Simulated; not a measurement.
InTe on CdI2 (CdI2 octahedral (1T); facing atoms over hollows or bridges; InTe a predicted or substrate-bound sheet, here free; layers strained to one cell), space group P3m1.

The geometry comes from a PBE+D3(BJ) relaxation.

```yaml
crystal:
  lattice:
    - [4.24647, 0.00000, 0.00000]
    - [-2.12323, 3.67755, 0.00000]
    - [0.00000, 0.00000, 30.12000]
  atoms:
    - { symbol: I, position: [0.66667, 0.33333, 0.29400] }
    - { symbol: Cd, position: [0.00000, 0.00000, 0.35163] }
    - { symbol: I, position: [0.33333, 0.66667, 0.40909] }
    - { symbol: Te, position: [0.66667, 0.33333, 0.51786] }
    - { symbol: In, position: [0.00000, 0.00000, 0.56558] }
    - { symbol: In, position: [0.00000, 0.00000, 0.65799] }
    - { symbol: Te, position: [0.66667, 0.33333, 0.70584] }
```

All values below come from HSE06 (plane waves to 420 eV, PAW). No spin–orbit coupling; with elements this heavy it can move edges by tenths of an eV. Its k-point mesh 6×6×1, Fermi–Dirac width 0.01 eV. HSE06 ran on meshes of its own (6×6×1); its edges and gaps are taken over the mesh and over extra points off it, mostly where PBE has its edges. A dipole correction is on.

### Question
List the levels next to the gap at (0.000, 0.111, 0.000) of this cell's own (folded) zone, from the top of the valence band (the table ends after a fixed count of bands, which can cut a degenerate set).

### Answer
```csv
band,E − E_v (eV)
v4,-0.793
v3,-0.396
v2,-0.253
v1,0.000
c1,2.955
c2,3.297
c3,3.885
c4,4.542
```
